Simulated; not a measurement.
CO on the 1x1 (110) surface of bcc Mo, one in a 2x2 cell, started at the site 'hollow Mo-Mo-Mo'

All values below come from PBE (plane waves to 420 eV, PAW).

Slab: 18 atoms, 6.5 Å thick at the start under the adsorbate (thin: gaps and levels are the slab's own); k 6x6x1, smearing 0.1 eV, dipole-corrected; 8 atoms held, the rest relaxed; start symmetry kept, larger cells not searched; no spin, no spin-orbit, no U, no dispersion correction. At the end it is bonded to 3 Mo. In PBE it is, or lies within 0.03 eV of, the lowest of the starts that converged.

```yaml
adsorption energy against CO(g): -1.79 eV
work_function_of_the_top_face: 5.45 eV
change_of_the_work_function: 0.86 eV
change_of_the_step_from_the_bottom_to_the_top_vacuum_level_against_the_clean_slab: 0.90 eV
energy_released_by_relaxation: 1.34 eV
height of the binding atom over the mean of the host atoms within 0.3 Å of the top one: 1.743 Å
nearest_host_atoms_of_the_binding_atom: Mo at 2.03 Å, Mo at 2.60 Å, Mo at 2.60 Å
largest_move_of_a_host_atom: 0.11 Å
note: in the relaxation the adsorbate left its starting site by 0.5 Å
cost: roughly 10 core-minutes
```

A negative adsorption energy means that the adsorbate is more stable on the surface than in its reference.
